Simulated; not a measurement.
Consider a 24-atom cell of (Ti,Sn)O2 started in the polar orthorhombic (Pca2_1) structure, site fractions Ti 0.750, Sn 0.250, short-range order 0.00 among the nearest mixed sites of the first mixed sublattice (0 is random, a negative value favours unlike neighbours), space group Pc at the end. Its start:

```xyz
24
Lattice="5.6240 0.0001 0.0114 0.0002 9.3441 0.0001 0.0098 0.0000 5.0299" Properties=species:S:1:pos:R:3 pbc="T T T"
Ti     3.2669     3.4850     1.4820
Ti     3.1491     8.2211     1.4981
Ti     5.1873     3.4508     3.9855
Sn     5.1675     8.2121     4.0152
Ti     2.3750     1.2213     3.9800
Sn     2.3556     5.8040     4.0094
Ti     0.4549     1.1868     1.4762
Ti     0.3372     5.7949     1.4922
O      4.8908     4.5548     0.5958
O      4.8961     9.3012     0.7393
O      3.6352     4.4963     3.0991
O      3.5332     9.2735     3.1421
O      0.8229     0.1756     3.0929
O      0.7212     4.7426     3.1365
O      2.0783     0.1170     0.5901
O      2.0844     4.7148     0.7336
O      2.1405     2.2308     2.3211
O      2.0414     6.9636     2.3105
O      0.7372     2.2379    -0.2105
O      0.7742     6.8545    -0.0903
O      3.5492     2.4340    -0.2048
O      3.5863     7.1613    -0.0845
O      4.9526     2.4413     2.3274
O      4.8534     7.0520     2.3162
```

Values marked by level come from PBE (plane waves to 420 eV, PAW); PBE with spin-orbit coupling (plane waves to 420 eV, PAW). Geometries and values that name no level are of the first. Values not marked SOC have no spin–orbit coupling; the runs are not spin-polarised. Its k-point mesh 4×2×4, Fermi–Dirac width 0.01 eV.

### Question
Predict the alloy's volume, bond lengths and gap.

### Answer
- volume per atom: 10.96 Å³
- O–Ti bonds (within 1.22 times the sum of covalent radii): 2.000 Å on average, from 1.852 to 2.231 (36)
- O–Sn bonds (within 1.22 times the sum of covalent radii): 2.082 Å on average, from 2.038 to 2.144 (12)
- check of the structure type: not passed: over a tenth of the atoms count other neighbours than the ideal type within 1.2 times their shortest bond (scaled by covalent radii), so no mixing enthalpy is given
- PBE gap over the mesh and listed points off it: 2.62 eV
- PBE+SOC gap over the mesh and listed points off it: 2.62 eV
